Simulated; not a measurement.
Starting geometry of a relaxation of a model of amorphous Al12Ta10O43, as a machine-learned potential (CHGNet) left it. It is a model cell: composition and starting density were chosen by hand, and all elements were melted together.

```xyz
65
Lattice="9.3662 0.0000 0.0000 0.0000 9.3662 0.0000 0.0000 0.0000 9.3662" Properties=species:S:1:pos:R:3 pbc="T T T"
Al     1.5949     4.0952     0.1858
Al     3.1396     5.1502     6.7375
Al     0.2001     4.1278     6.4121
Al     8.0539     1.4868     4.9008
Al     9.1510     2.3928     2.1586
Al     4.8626     6.2278     9.1444
Al     6.6497     4.4713     2.0740
Al     7.2504     6.0925     7.6082
Al     0.9446     6.8196     8.3167
Al     6.0107     7.2132     2.1709
Al     8.6260     8.6145     2.7845
Al     4.5423     5.4765     4.2236
Ta     9.3080     5.4360     3.0247
Ta     5.4473     2.1110     3.3145
Ta     2.7387     8.1580     5.5134
Ta     1.9913     2.3939     4.8270
Ta     6.0378     3.5940     6.7805
Ta     7.2195     8.8991     8.7160
Ta     1.1879     0.5113     0.2813
Ta     2.5899     7.0059     2.0678
Ta     6.2759     8.3542     5.3239
Ta     4.4292     2.0603     0.3070
O      2.1060     3.7293     6.2509
O      8.1407     9.0319     4.4785
O      2.7490     8.1803     3.5348
O      6.5769     2.3500     5.4284
O      3.2774     3.5606     0.2369
O      4.6940     4.6019     5.8965
O      8.4027     4.0343     1.8924
O      7.0289     9.3560     6.8312
O      5.3955     7.0758     3.8661
O      0.0112     2.4003     5.7134
O      7.8992     4.3903     7.0047
O      0.2975     0.5431     2.0496
O      7.5643     6.0787     2.9409
O      1.5329     7.8968     0.3665
O      1.5237     7.6964     6.8797
O      0.9324     4.9618     8.0566
O      2.9145     0.8920     9.0121
O      3.8227     2.4782     4.3982
O      6.0339     7.4347     8.4621
O      0.4984     7.3006     2.8583
O      3.1008     6.2381     5.3199
O      6.0030     0.7281     9.3622
O      5.8316     5.7324     1.2097
O      7.3093     8.3452     1.5821
O      9.0813     0.3650     8.5466
O      5.7110     4.1754     3.5904
O      7.7114     1.9513     3.1813
O      1.1275     2.9420     3.2516
O      3.3426     5.5044     2.8801
O      5.0400     2.4307     7.7841
O      5.7001     0.3442     3.9432
O      4.2150     7.5170     1.1855
O      4.1110     1.3779     2.0812
O      1.2728     5.3864     1.4083
O      4.4708     8.5634     6.1012
O      5.8932     5.0165     8.1696
O      5.8737     2.9511     1.4229
O      1.9664     0.5865     5.2942
O      0.2084     5.0666     4.8325
O      0.7528     2.5208     0.5528
O      8.5319     7.0519     8.4060
O      6.9164     6.7297     5.9713
O      3.3376     6.0017     8.2579
```

These are PBE, scalar-relativistic without spin-orbit coupling (plane waves to 420 eV, PAW) values and carry that method's errors. Sampling: the zone centre alone; Fermi-Dirac width 0.02 eV; no spin polarisation. The cell may change its volume and shape.

Neighbours within Al-Al 2.66 Å, Al-Ta 2.89 Å, Al-O 2.22 Å, Ta-Ta 3.12 Å, Ta-O 2.64 Å, O-O 1.58 Å count as bonded. Two cations that share two anions don't count as bonded, nor two that share one unless they lie closer than Al-Al 2.59 Å, Al-Ta 2.81 Å, Ta-Ta 3.04 Å.

What does the relaxation do?

The energy falls by 5 meV/atom in 12 steps, and the largest force component goes from 0.36 to 0.018 eV/Å. The calculation finished and met its thresholds. The volume changes by +1.3 %, to 832.7 Å³ (the energy change holds a step of up to some meV/atom where a fresh plane-wave basis is taken at the new cell). Stress components of up to 0.0 GPa stay. Mean coordination at one set of cut-offs (metal atoms count anions alone where O, N, F or Cl are present): Al 4.58 to 4.58, Ta 5.60 to 5.60, O 2.58 to 2.58.

Which 6 atoms move most, and how (Å, apart from the cell's own change and a common shift)?


```tsv
atom	dx	dy	dz
O50	0.06	-0.19	0.00
O52	0.11	0.10	0.08
O53	0.00	0.08	0.10
O33	0.01	0.06	-0.09
O26	0.07	0.04	0.06
O39	-0.04	0.07	-0.03
```
